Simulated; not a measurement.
A (0001) superlattice of 12 layers of CdO and 8 of ZnS (both in the wurtzite type), in-plane lattice that of CdO; the cell holds Cd12O12Zn8S8 (CdO and ZnS held in this type, which need not be the stable form). The layers are 34.8 Å (CdO) and 25.9 Å (ZnS) thick, and the averaged potential energy of an electron has a slope of +1.1 MV/cm × e in CdO.

Calculation: PBE (plane waves to 420 eV, PAW). Spin–orbit coupling is left out. PBE leaves no gap in wurtzite CdO or in this superlattice, so free carriers can screen the fields, and the slopes aren't those of an insulating stack. Its k-point mesh 12×12×1, Fermi–Dirac width 0.01 eV.

Q: What slope does periodicity ask of ZnS, and what drop builds up across CdO?

A: The potential must return over a period, so the slope in ZnS is −(+1.1) × 34.8 / 25.9 = -1.5 MV/cm × e if the steps at the two interfaces cancel; the supercell shows -1.5. The drop across CdO is 0.38 eV.
